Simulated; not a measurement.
Start of a relaxation of PtS2 on MoTe2 (MoTe2 trigonal-prismatic (1H); PtS2 octahedral (1T); layers strained to one cell):

```yaml
crystal:
  lattice:
    - [3.50361, 0.00000, 0.00000]
    - [-1.75181, 3.03422, 0.00000]
    - [0.00000, 0.00000, 27.18000]
  atoms:
    - { symbol: Te, position: [0.66667, 0.33333, 0.33113] }
    - { symbol: Mo, position: [0.33333, 0.66667, 0.39772] }
    - { symbol: Te, position: [0.66667, 0.33333, 0.46431] }
    - { symbol: S, position: [0.00000, 0.00000, 0.57837] }
    - { symbol: Pt, position: [0.66667, 0.33333, 0.62362] }
    - { symbol: S, position: [0.33333, 0.66667, 0.66887] }
```

Level of theory: PBE+D3(BJ) (plane waves to 420 eV, PAW). Spin–orbit coupling is left out; the runs are not spin-polarised. Its k-point mesh 9×9×1, Fermi–Dirac width 0.01 eV. A dipole correction is on.

Held fixed: the whole cell; free forces relaxed under 0.012 eV/Å.

Problem. What does it relax into, and how much energy is released?

Solution. The energy falls by 0.017 eV, and the end has space group P3m1, which the start had and the run cannot lower; the largest move of an atom within the cell is 0.064 Å (S4).

```yaml
crystal:
  lattice:
    - [3.50361, 0.00000, 0.00000]
    - [-1.75181, 3.03422, 0.00000]
    - [0.00000, 0.00000, 27.18000]
  atoms:
    - { symbol: Te, position: [0.66667, 0.33333, 0.33205] }
    - { symbol: Mo, position: [0.33333, 0.66667, 0.39891] }
    - { symbol: Te, position: [0.66667, 0.33333, 0.46561] }
    - { symbol: S, position: [0.00000, 0.00000, 0.57602] }
    - { symbol: Pt, position: [0.66667, 0.33333, 0.62244] }
    - { symbol: S, position: [0.33333, 0.66667, 0.66899] }
```
